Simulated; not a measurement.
Consider this model of amorphous germanium telluride (Ge24Te24).

```xyz
48
Lattice="10.9435 -0.5006 -0.6601 -0.5006 11.2366 -0.5787 -0.6601 -0.5787 11.4988" Properties=species:S:1:pos:R:3 pbc="T T T"
Ge    10.2850    -0.0899     6.9106
Ge     9.3516    -0.6147     9.8202
Ge     7.9873     3.1562     8.3982
Ge     5.0675     6.8800     5.3885
Ge     8.0222     0.9552     5.1014
Ge     1.4595     7.7660     3.4797
Ge     3.4477     1.1612     8.0177
Ge     9.5645    -0.1985     2.1436
Ge     2.8962     0.0142     2.0369
Ge     5.4712     3.6735     3.1687
Ge     2.5529     9.7643     7.4331
Ge     5.7322     0.5289     6.5297
Ge     5.3889     5.9170     7.9576
Ge     8.4428     5.5898     5.5969
Ge    -0.5291     4.0032     8.2561
Ge     8.7549     6.5925    10.1479
Ge     2.1419     2.4635     2.3939
Ge     4.5960     9.9325     1.9738
Ge     5.2013    10.3197    -0.5016
Ge    -0.0098     5.2778     6.0540
Ge     4.1104     0.6327    10.4786
Ge     1.4506     5.3191     0.7463
Ge     8.6718     3.5144     1.5715
Ge    -0.4924     8.9853     4.8557
Te     0.9039     1.9344     9.3285
Te     7.8159     9.6748    -0.5512
Te     6.5361     3.7019     6.1745
Te     1.1149     0.2209     5.5039
Te     0.2575     9.6443     1.7377
Te     3.4492     7.2363     1.4334
Te     7.0811     0.7710     9.1608
Te     6.8600     1.2402     2.5319
Te     6.8302     4.6160    10.3055
Te    10.2810     5.8802     1.4903
Te     3.6367     7.8964     9.2301
Te     7.9382     9.5669     3.7044
Te     2.8116     3.6723     6.4122
Te     4.1630     3.3386     0.6357
Te     3.1630     5.4467     3.9759
Te     3.9651     1.7526     4.5411
Te    -0.1443     9.0759     7.6217
Te    10.0348     2.7325     3.8754
Te     3.8164     9.3207     5.0199
Te     0.2296     5.9760     9.8286
Te     1.2671    10.4677    10.3383
Te     7.0417     6.4686     3.4685
Te    10.6020     2.0099     0.1369
Te     7.6416     7.4219     7.5223
```

The numbers are results of PBE, scalar-relativistic without spin-orbit coupling, PAW (unnamed code default set, large-core Te) (plane waves to 420 eV), not measurements.

The cell was melted and quenched by ab initio molecular dynamics and then relaxed. The hot cell started wider than the set density and was brought back towards it in steps. It is a model cell: composition and starting density were chosen by hand, and all elements were melted together. No dispersion term was used. Its density started from a set value of 5.69 and ended at 5.69 g/cm³. The simulated quench (nominally 130 K/ps over its main leg) is rapid and tends to freeze in more defects than a deposited or slowly cooled glass has. Values belong to this one cell and scatter from quench to quench. The volume was held where the preparation left it and the shape relaxed, at a PBE pressure of 1.5 GPa. Stress components on the final sampling reach 1.6 GPa. On a 2×2×2 Γ-centred mesh force components of up to 0.33 eV/Å stay, since the relaxation ran on one k-point at (1/4, 1/4, 1/4).

Neighbours within Ge-Ge 2.85 Å, Ge-Te 3.12 Å, Te-Te 3.31 Å count as bonded.

Give the coordination numbers, mean bond lengths and angles.


- Mean coordination of Ge: 4.00 (4 with 3, 16 with 4, 4 with 5)
- Mean coordination of Te: 3.33 (1 with 2, 16 with 3, 5 with 4, 2 with 5)
- Mean Ge-Te bond: 2.837 Å (spread 0.116 Å, 70 counted)
- Mean Ge-Ge bond: 2.646 Å (spread 0.073 Å, 13 counted)
- Mean Te-Te bond: 3.112 Å (spread 0.125 Å, 5 counted)
- Bond angle at Ge: mean 104.1°, spread 23.1°
- Bond angle at Te: mean 102.1°, spread 24.4°
